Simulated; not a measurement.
AlB2-type AlB₂ was calculated with PBE (plane waves, PAW).

Settings: plane-wave cutoff 520 eV, 24×24×18 k mesh (along the axes of the cell as run), Fermi–Dirac smearing 0.05 eV, scalar-relativistic PAW data made under PBE.

Equation-of-state points:

| V (Å³/atom) | E − E_lowest (meV/atom) |
|---|---|
| 8.248 | 8.17 |
| 8.420 | 1.97 |
| 8.592 | 0.00 |
| 8.763 | 1.85 |
| 8.935 | 7.15 |

Q: Estimate the bulk modulus and its pressure derivative from these points.

A: V0 = 8.591 Å³/atom, B0 = 178 GPa, B′ = 4.0 (fit to the energies at full precision).

Shape and atoms are relaxed at each volume.

Measured, for comparison: bulk modulus 170 ± 1 GPa (300 K, not corrected to a static lattice, Al-deficient sample, Al0.89B2; as tabulated in Loa et al. (2002), arXiv:cond-mat/0206051). Computed (rounded) less measured: bulk modulus +5 %. A static lattice is as a rule a little smaller and stiffer than an uncorrected measurement, which can account for part of this.

Note: the bulk modulus comes from volumes at which shape and atoms were relaxed.

Static lattice: no zero-point or thermal effects.
